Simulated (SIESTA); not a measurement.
Several settings converged on Mg (R3m, 3 atoms in the cell)

```
Mg
1.0
    1.58792     0.91678     7.67678
   -1.58792     0.91678     7.67678
    0.00000    -1.83357     7.67678
Mg
3
Cartesian
  0.00000   0.00000   0.05000
  0.00000   0.00000   5.11119
  0.00000   0.00000  17.91914
```

Base method: GGA PBEsol, numerical atomic orbitals TZP, PseudoDojo PBEsol standard norm-conserving potentials (rewritten from UPF to PSML) (SIESTA 5.4.2).

Base settings: XC.functional = GGA; XC.authors = PBEsol; potentials = PseudoDojo PBEsol standard; PAO.BasisSize = TZP; PAO.EnergyShift = 0.01 Ry; MeshCutoff = 300 Ry; kgrid.MonkhorstPack = 4 4 4; OccupationFunction = MP; OccupationMPOrder = 0; ElectronicTemperature = 100 meV.

Core times come from one kind of shared machine, to one figure; runs under 30 s give none.

**The cutoff of the real-space grid**

The second cell is the first with its lattice scaled by 0.98.

The k-point mesh stays at the base's, so the ladder's end is converged at best in this setting alone.

Only quantities that move along the ladder and can be compared are tabulated.

| MeshCutoff | free energy less the last step's (meV/atom) | energy of the compressed cell less the first (meV/atom) | pressure (GPa) | largest difference of a force vector from the last step's (eV/Å) | core time / last (rough) |
|---|---|---|---|---|---|
| 135 Ry (137 Ry used) | -100.38 | 29.93 | 2.10 | 0.092 | – |
| 165 Ry (169 Ry used) | -53.97 | 24.76 | 1.45 | 0.041 | – |
| 210 Ry (243 Ry used) | -18.69 | 20.96 | 0.98 | 0.019 | 0.2 |
| 300 Ry (300 Ry used) | -9.75 | 20.00 | 0.86 | 0.022 | 0.3 |
| 720 Ry (768 Ry used) | 0.00 | 18.97 | 0.73 | 0.000 | 1 |

Coarsest MeshCutoff that holds the energy of the compressed cell less the first within 0.5 meV/atom: not settled: the last two steps still differ by 1.0 meV/atom, over half the tolerance, so the ladder does not show it.

Coarsest MeshCutoff that holds the forces within 0.01 eV/Å: not settled: the last two steps still differ by 0.022 eV/Å, over half the tolerance, so the ladder does not show it.

Coarsest MeshCutoff that holds the free energy within 5 meV/atom: not settled: the last two steps still differ by 9.8 meV/atom, over half the tolerance, so the ladder does not show it.

**The setting basis size**

Level: DFT, GGA PBEsol, numerical atomic orbitals TZDP, PseudoDojo PBEsol standard norm-conserving potentials (rewritten from UPF to PSML).

Moved along: PAO.BasisSize.

The second cell is the first with its lattice scaled by 0.98.

The mesh stays at the base's, so the ladder's end is converged at best in this setting alone.

The sets are ordered by size and need not be nested.

Only quantities that move along the ladder and can be compared are tabulated.

| basis (functions) | energy of the compressed cell less the first (meV/atom) | pressure (GPa) | largest difference of a force vector from the last step's (eV/Å) | core time / last (rough) |
|---|---|---|---|---|
| SZ (15) | 148.75 | 16.24 | 0.032 | – |
| DZ (18) | 63.08 | 5.68 | 0.262 | – |
| SZP (24) | 30.37 | 1.96 | 0.017 | 0.5 |
| DZP (27) | 29.03 | 1.71 | 0.019 | 0.4 |
| TZP (30) | 20.00 | 0.86 | 0.003 | 0.7 |
| TZDP (39) | 20.77 | 0.92 | 0.000 | 1 |

Coarsest basis (functions) that holds the energy of the compressed cell less the first within 2 meV/atom of the last step, with all finer ones: TZP (30); the step before is off by 8.3 meV/atom.

Coarsest basis (functions) that holds the forces within 0.01 eV/Å of the last step, with all finer ones: TZP (30); the step before is off by 0.019 eV/Å.

Coarsest basis (functions) that holds the pressure within 0.2 GPa of the last step, with all finer ones: TZP (30); the step before is off by 0.80 GPa.

On the base run: the starting cell comes from a database of computed structures (which also holds hypothetical and non-ambient phases and stackings), without a prior relaxation at this level. Its lattice was rescaled by up to half a per cent. One atom was moved a little off its site on purpose. Values carry the incompleteness of an atom-centred basis. Without a gap this k-point mesh is coarse (it stands for a supercell whose shortest vector is 13 Å).

Left out of this page: 1 run of the series unsound by tests on forces, stress, charge or solver warnings; 1 run of the series outside the window shown, repeating another row's setting, or not comparable.
